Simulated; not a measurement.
The parent structure is ZnS in the zinc blende structure (space group F-43m, No. 216; a = 5.297 Å). Axes: x, y, z lie along the cube axes.

Structures relaxed with LDA (plane waves to 420 eV, PAW, scalar-relativistic without spin-orbit coupling).

Base:

Simulated powder pattern, Cu Kα, λ = 1.54184 Å (kinematic, ideal powder, no thermal factors, no anomalous dispersion; the 10 strongest lines at most, above 2 %, up to 2θ = 90°):

| 2θ (°) | I/Imax (%) | hkl |
|---|---|---|
| 29.20 | 100 | (111) |
| 33.85 | 12 | (200) |
| 48.62 | 60 | (220) |
| 57.73 | 40 | (311) |
| 60.55 | 3.1 | (222) |
| 71.21 | 9.0 | (400) |
| 78.75 | 15 | (331) |
| 81.22 | 3.4 | (420) |

Modification: biaxial strain +0.50 %, plane normal [001], relaxed out of plane (Cartesian); in-plane vectors clamped, the third vector and the atoms free.

After the change (indexed with the cube axes relabelled so that the second index, k, runs along the plane normal):

Simulated powder pattern, Cu Kα, λ = 1.54184 Å (kinematic, ideal powder, no thermal factors, no anomalous dispersion; the 10 strongest lines at most, above 2 %, up to 2θ = 90°):

```
2θ (°)  I/Imax (%)    hkl
------  ----------  -----
29.17          100  (111)
33.67          8.0  (200)
34.06          3.9  (020)
48.36           20  (202)
48.65           40  (220)
57.48           27  (311)
57.99           13  (131)
70.80          6.1  (400)
78.34          5.1  (313)
78.79           10  (331)
```

The indices refer to the base's conventional cell, with h and l in the strained plane and k along its normal; one index is shown for lines that coincide. The space group is now I-4m2 (No. 119).

No phonon test of stability was made.

The program is a code for electronic structure.
